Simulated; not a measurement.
An input for fcc Pd, six planes-slab alone, frozen as in the stack:

Input:
```yaml
crystal:
  lattice:
    - [2.718770427, 0.0, 0.0]
    - [-1.359385214, 2.354524257, 0.0]
    - [0.0, 0.0, 35.477]
  atoms:
    - { symbol: Pd, position: [0.333333333, 0.666666667, 0.253012999] }
    - { symbol: Pd, position: [0.666666667, 0.333333333, 0.317831028] }
    - { symbol: Pd, position: [0.0, 0.0, 0.381877666] }
    - { symbol: Pd, position: [0.333333333, 0.666666667, 0.445960396] }
    - { symbol: Pd, position: [0.666666667, 0.333333333, 0.510185843] }
    - { symbol: Pd, position: [0.0, 0.0, 0.57478632] }
  symmetry: { detect: true }
basis:
  ecutwfc: 500
  ecutrho_ratio: 4
  xc_grid: 4
kpoints:
  mp_grid: { grid: [18, 18, 1] }
hamiltonian:
  xc: r2scan
  dispersion: none
  pseudopotentials: { kind: paw }
scf:
  n_extra_bands: 21
  occupations: { method: fermi_dirac, width: 0.05 }
  convergence: { dr2_threshold: 0.000000001 }
output:
  eigenvalues: true
efield:
  axis: 3
  dipole_correction: true
```

These are r2SCAN (plane waves to 500 eV, PAW) values and carry that method's errors. Scalar-relativistic, without spin–orbit coupling. Its k-point mesh 18×18×1, Fermi–Dirac width 0.05 eV. A dipole correction is on.

Q: Write the closing report of this run, without the band table and long remarks, to eight decimals at most.

A: 
```
SCF converged after 20 iterations
an eigenvalue changed by more than its tolerance at an iteration that met the thresholds in force, so the SCF went on 2 times, its first undamped step at …
Free energy (F): -41913.230647 eV
Harris-Foulkes:  -41913.230647 eV  (|F-HF|=1.24e-10)
Internal energy: -41913.130899 eV  (E = F + TS)
E sigma→0 (E₀):  -41913.180773 eV
Entropy (-TS):   -0.099749 eV (-16.625 meV/atom)
Fermi energy:    4.436000 eV
Dipole field:    D = 0.000020 V/Å  (p = 0.000025 e·Å, saw-weighted, corrected)
Work function:   Φ+ = 5.2565 eV   Φ− = 5.2572 eV
Levels:          The Fermi level and band energies are counted from a zero that moves with the ramp; work functions are not
--- Per-component energies (eV) ---
  E_band       = -2552.834566
  E_kinetic    = 3093.626059
  E_local      = -383043.182403  (includes V_loc(G=0)·N_el)
  E_nonlocal   = 1307.327370
  E_hartree    = 189734.250760
  E_xc         = -960.606327
  E_vxc        = -1393.510432  (∫ρ·V_xc dr)
  E_paw        = -22633.704248  (= ΣΔE_a)
  E_vpaw       = -2088.340814  (= ΣTr[D̂ρ^β])
  E_aug_tail   = 0.000664  (compensation charges beyond the density's cutoff)
  E_vtau       = 102.743826  (kinetic-family band-sum trace: ∫τ·v_τ [+ j·A + Jᵃ·Aᵃ] dr)
  E_efield     = 0.000000  (sawtooth field / dipole correction)
  E_vefield    = -0.000003  (∫n·V_field dr)
  E_ewald      = 170591.869745
  E_core_change = -2.712519  (= ΣΔE_core)
  E_smearing   = -0.099749  (= −TS)
  E_closure    = 0.000000  (closes the sum)
  Σ components = -41913.230647   (vs F -41913.230647, Δ=0.00e0)
```

Cost: roughly 60 core-seconds.
